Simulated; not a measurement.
Base system: PtTe2 (space group P-3m1, No. 164; a = 4.053 Å, c = 5.097 Å; layered; relaxed with 0.1 eV smearing). Axes: x lies along a and z along c of the hexagonal cell.

Structures relaxed with DFT with PBE-D3(BJ), PAW potentials and a 420 eV plane-wave cutoff, spin-orbit coupling left out.

Base:

Simulated powder pattern, Mo Kα, λ = 0.71073 Å (kinematic, ideal powder, no thermal factors, no anomalous dispersion; the 8 strongest lines at most, above 2 %, up to 2θ = 40°):

```
2θ (°)  I/Imax (%)    hkl
------  ----------  -----
8.00            20  (001)
14.12          100  (011)
19.85           48  (102)
20.20           43  (110)
24.73           22  (201)
28.47           17  (022)
32.14           20  (121)
35.16           18  (212)
```

Modification: tensile biaxial strain of 0.50 % in the plane normal to [001], as in epitaxy on a mismatched substrate; the out-of-plane cell vector and the atoms relax.

After the change:

Simulated powder pattern, Mo Kα, λ = 0.71073 Å (kinematic, ideal powder, no thermal factors, no anomalous dispersion; the 8 strongest lines at most, above 2 %, up to 2θ = 40°):

```json
[
 {"2θ (°)": "8.04", "I/Imax (%)": "20", "hkl": "(001)"},
 {"2θ (°)": "14.10", "I/Imax (%)": "100", "hkl": "(011)"},
 {"2θ (°)": "19.89", "I/Imax (%)": "47", "hkl": "(102)"},
 {"2θ (°)": "20.10", "I/Imax (%)": "44", "hkl": "(110)"},
 {"2θ (°)": "24.64", "I/Imax (%)": "22", "hkl": "(201)"},
 {"2θ (°)": "28.42", "I/Imax (%)": "17", "hkl": "(022)"},
 {"2θ (°)": "32.00", "I/Imax (%)": "21", "hkl": "(121)"},
 {"2θ (°)": "35.06", "I/Imax (%)": "18", "hkl": "(212)"}
]
```

The indices refer to the base's conventional cell; one index is shown for lines that coincide.

Stability against distortions was not tested. All final runs are without spin polarisation.
